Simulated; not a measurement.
# InP with two functionals, In → Be

The reference is InP in the zinc blende structure (space group F-43m, No. 216; a = 5.9595 Å).

(Cell as relaxed with PBE.)

Levels (PAW): PBE (420 eV, spin-orbit coupling left out); PBEsol (420 eV, scalar-relativistic without spin-orbit coupling).

Each level relaxes its own structure.

```tsv
base	PBE	PBEsol
volume per atom	26.46 Å³	25.39 Å³
lattice parameter a	5.960 Å	5.878 Å
band gap	0.44 eV	0.57 eV
```

Perturbation: Be takes the place of In on all its sites, then cell and atoms are relaxed.

| quantity | PBE | PBEsol |
|---|---|---|
| shortest interatomic distance | 2.145 Å | (withheld) |
| band gap | zero | (withheld) |

Task: Given the PBE results, estimate those of PBEsol.

Result: 
- shortest interatomic distance, PBEsol: 2.128 Å
- band gap, PBEsol: zero

PBE's shortest interatomic distance lies 0.017 Å above PBEsol's (0.8 %); the two agree on the band gap. Neither level is exact; PBEsol is the comparison here, not a measurement.

No phonon test of stability was made. As relaxed here, BeP is a hypothetical phase, not in the database extracts checked. All final runs are without spin polarisation. An odd electron count without spin: BeP.
